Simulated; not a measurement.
## Response to strain in PbTe

Consider PbTe in the rock salt structure (space group Fm-3m, No. 225).

```
CELL_PARAMETERS angstrom
      0.00000     3.28473     3.28473
      3.28473     0.00000     3.28473
      3.28473     3.28473     0.00000
ATOMIC_POSITIONS crystal
  Te 0.50000 0.50000 0.50000
  Pb 0.00000 0.00000 0.00000
```

Cartesian axes are those of the cell as printed.

Strains are applied to the cell and any free atomic positions relax; under biaxial strain the out-of-plane vector relaxes too.

Method: PBE, no SOC.

Notes on the quantities. energy relative to the base: free energy F.

| biaxial strain, plane normal [111], relaxed out of plane (%) | energy relative to the base (meV/atom) |
|---|---|
| 0 | 0.0 |
| 0.42 | 0.2 |
| 0.83 | 0.9 |
| 1.25 | 1.9 |
| 1.67 | ? |
| 2.08 | 5.3 |
| 2.5 | 7.6 |

Fit ΔE = Aε² + Bε³ (ε in %) to the rows shown and predict the withheld row.

Least squares on the printed values gives A = 1.25 and B = -0.015 meV/atom (largest residual 0.0 meV/atom); this predicts 3.4 meV/atom, and the run gives 3.4 meV/atom, in agreement.

Whether these cells are dynamically stable was not tested.
